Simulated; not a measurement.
C (diamond, its symmetry lowered to Imma by the stress), PBE, rigid bands: Condition of this run: uniaxial stress along [110] of -11 GPa (compression positive) (the target of the relaxation). band gap 3.98 eV, N_c = 1.93e19 cm⁻³ and N_v = 1.01e19 cm⁻³ at 300 K, conductivity masses along y (a = (0.01, 1.79, 1.77) Å; b = (1.79, 0.01, 1.77) Å; c = (1.79, 1.79, 0.00) Å) of 0.296 mₑ (electrons) and 0.445 mₑ (holes). Take k_BT = 0.02585 eV.

Task: What built-in voltage has an abrupt junction with N_A = 1e17 and N_D = 1e17 cm⁻³, all dopants ionised?

Result: V_bi = E_g/e − (k_BT/e) ln(N_c N_v/(N_A N_D)) = 3.98 − 0.02585 × 9.88 = 3.72 V. It follows the computed gap one for one.

Task: A film of it is 2 nm thick, with its normal along the direction named. Estimate the confinement energies in an infinite well.

Result: ħ²π²/(2m t²) = 0.376 eV·nm²/(m/mₑ × t²) gives 318 meV for electrons and 211 meV for holes, so the gap would widen to about 4.51 eV. Finite barriers and nonparabolic bands lower this, and with several valleys or bands the heaviest mass along the normal sets the lowest level, not this average.

Task: Find the intrinsic carrier density and the intrinsic Fermi level.

Result: n_i = √(N_c N_v) exp(−E_g/2k_BT) = 1.40e19 × exp(−76.98) = 5.2e-15 cm⁻³. The level lies (k_BT/2) ln(N_v/N_c) = -8 meV from mid-gap (positive towards the conduction band). Each 0.1 eV added to the gap lowers n_i by a factor of 6.9.

Rigid, parabolic bands with the computed gap; masses take one relaxation time for all states. Spin-orbit coupling is left out. Geometry: cell and atoms relaxed with PBEsol.
